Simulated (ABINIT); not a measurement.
**A short convergence ladder for Cu (Fm-3m, 1 atom in the cell)**

```
CELL_PARAMETERS angstrom
      0.00000     1.81042     1.81042
      1.81042     0.00000     1.81042
      1.81042     1.81042     0.00000
ATOMIC_POSITIONS crystal
  Cu 0.00000 0.00000 0.00000
```

Base method: PBE, PAW (JTH v2.0 PBE PAW) (plane waves; ABINIT).

Base settings: pseudos = [Cu.GGA_PBE-JTH.xml]; ecut = 60 Ry; pawecutdg = 120 Ry; ixc = 11; occopt = 7; tsmear = 0.00367493 Ha; ngkpt = 8 8 8; nshiftk = 1; shiftk = 0 0 0; potentials = JTH v2.0 PBE PAW.

The count of work is k-points × plane waves × bands × iterations; it is no time. Core times come from one kind of shared machine, to one figure; runs under 30 s give none.

**The size of a vacancy's supercell**

On Cu (Fm-3m, 2 atoms in the cell), and larger cells.

Steps: 2 x 1 x 1 supercell, one Cu atom taken out, nothing relaxed; 2 x 2 x 1 supercell, one Cu atom taken out, nothing relaxed; and so on, with the mesh thinned in proportion.

Only quantities that move along the ladder and can be compared are tabulated.

These are the values that this program gave, and no reference: the one-centre exchange-correlation terms come from a truncated expansion.

| atoms | unrelaxed vacancy energy (eV) | count of work / last | core time / last (rough) |
|---|---|---|---|
| 2 | 0.766 | 0.059 | 0.03 |
| 4 | 0.788 | 0.25 | 0.1 |
| 8 | 0.987 | 0.24 | 0.2 |
| 12 | 1.080 | 1.0 | 1 |

Smallest size that holds the unrelaxed vacancy energy within 0.1 eV: not settled: the last two steps still differ by 0.093 eV, over half the tolerance, so the ladder does not show it.

On the base run: the starting cell has typed, rounded lattice constants, without a prior relaxation at this level. Its lattice was rescaled by up to half a per cent. Spin polarisation is off.
